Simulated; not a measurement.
The reference is Ag in the fcc (Cu type) structure (space group Fm-3m, No. 225; a = 4.1483 Å; relaxed with 0.1 eV smearing). Axes: x, y, z lie along the cube axes.

All numbers come from PBE (PAW, no spin-orbit coupling).

Base values:

Shortest interatomic distance: 2.933 Å

Perturbation: a pure shear with ε_xy = ε_yx = 0.0171; the atoms relax in the strained cell.

**Question.** What does the calculation give for the shortest interatomic distance and stress after the change?

**Answer.** The shortest interatomic distance decreases by 0.050 Å (2.933 Å → 2.883 Å); the stress (xx, yy, zz, yz, xz, xy; compression positive) comes out as (0.2, 0.2, 0.0, 0.0, 0.0, -1.4) GPa.

Whether these cells are dynamically stable was not tested.
